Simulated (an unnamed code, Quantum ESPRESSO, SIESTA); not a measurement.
# One structure in several programs: ScBi (Fm-3m, 2 atoms in the cell)

Relaxation of cell and atoms.

```yaml
crystal:
  lattice:
    - [0.00000, 3.07776, 3.07776]
    - [3.07776, 0.00000, 3.07776]
    - [3.07776, 3.07776, 0.00000]
  atoms:
    - { symbol: Sc, position: [0.50000, 0.50000, 0.50000] }
    - { symbol: Bi, position: [0.00000, 0.00000, 0.00000] }
```

Shared settings, as the unnamed code writes them: kpoints.mp_grid.grid = 8 8 8; scf.occupations.method = gaussian; scf.occupations.width = 0.2 eV. Potentials and cutoffs stand in the table.

```
code                                                                                                                                 model  final volume (Å³/atom)       cutoff
----------------  ------------------------------------------------------------------------------------------------------------------------  ----------------------  -----------
SIESTA            LDA PW92, numerical atomic orbitals DZP, PseudoDojo LDA standard norm-conserving potentials (rewritten from UPF to PSML)                   25.13  grid 400 Ry
unnamed                                                                                                LDA (PW92), PAW files made with PBE                   25.34       420 eV
Quantum ESPRESSO                                                    LDA (PW92), PseudoDojo standard norm-conserving (LDA) pseudopotentials                   25.32        80 Ry
```

On the unnamed code's run: spin-orbit coupling is off.

The spread over the programs that give each value: final volume within 0.21 Å³/atom.

SIESTA uses small atom-centred bases, whose incompleteness enters pressures, forces and empty levels differently from a plane-wave cutoff. The programs treat the finite-basis stress differently while the cell relaxes: the unnamed code adds an estimate of it.

The starting cell comes from a database of computed structures (which also holds hypothetical and non-ambient phases and stackings), without a prior relaxation at this level. Its lattice was rescaled by a random factor within 2.5 % of one.

Keys are those of the unnamed code.
